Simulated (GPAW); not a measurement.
# Short convergence ladders for TiZn (Pm-3m, 2 atoms in the cell)

```
TiZn
1.0
    3.13312     0.00000     0.00000
    0.00000     3.13312     0.00000
    0.00000     0.00000     3.13312
Ti Zn
1 1
Cartesian
  1.56656   1.56656   1.56656
  0.00000   0.00000   0.00000
```

Base method: LDA (Perdew-Wang 92), GPAW PAW datasets LDA (gpaw-data 1.0.1) (plane waves; GPAW 25.7.0).

Base settings: mode = pw; ecut = 800 eV; xc = LDA; kpts = 5 5 5; mesh shift (steps) = 0 0 0; occupations.name = methfessel-paxton; occupations.width = 0.1 eV; occupations.order = 0; nbands = -8; convergence.density = 1e-05 e/electron.

The count of work is k-points × plane waves × bands × iterations; it is no time. 

**The force threshold of a relaxation**

On TiZn (P4mm, 2 atoms in the cell): one atom moved by 0.15 angstrom.

In this ladder: optimizer = BFGS.

The mesh stays at the base's, so the ladder's end is converged at best in this setting alone.

Only quantities that move along the ladder and can be compared are tabulated.

| fmax | largest force left (eV/Å) | relaxation steps |
|---|---|---|
| 0.2 eV/Å | 0.0349 | 2 |
| 0.05 eV/Å | 0.0349 | 2 |
| 0.02 eV/Å | 0.0007 | 3 |
| 0.005 eV/Å | 0.0007 | 3 |
| 0.001 eV/Å | 0.0007 | 3 |

Coarsest fmax that holds the largest force left within 0.02 eV/Å of the last step, with all finer ones: 0.02 eV/Å; the step before is off by 0.034 eV/Å.

**The size of the supercell around a displaced atom**

On TiZn (Pm-3m, 2 atoms in the cell), and larger cells.

In this ladder: nbands = -6; convergence.bands = -4.

Steps: 1 x 1 x 1 supercell, one Ti atom moved by 0.02 angstrom along z; 2 x 2 x 1 supercell, one Ti atom moved by 0.02 angstrom along z; then the same in a 2 x 2 x 2 supercell. The k-point meshes are 5 5 5, 3 3 5 and 3 3 3. Halving 5 is rounded up to 3, so the doubled directions are sampled somewhat more densely, and part of the change along the ladder may come from the mesh rather than from the cell's size.

Only quantities that move along the ladder and can be compared are tabulated.

| atoms | largest change of a force by the displacement (eV/Å) | count of work / last |
|---|---|---|
| 2 | 0.0895 | 0.033 |
| 8 | 0.1048 | 0.29 |
| 16 | 0.1524 | 1.0 |

Smallest size that holds the largest change of a force by the displacement within 0.005 eV/Å: not settled: the last two steps still differ by 0.048 eV/Å, over half the tolerance, so the ladder does not show it.

On the base run: the starting cell comes from a database of computed structures (which also holds hypothetical and non-ambient phases and stackings), without a prior relaxation at this level. Its lattice was rescaled by up to half a per cent. Spin polarisation is off. In the base run, with a pressure of about -8 GPa the cell is away from its equilibrium volume at this level.
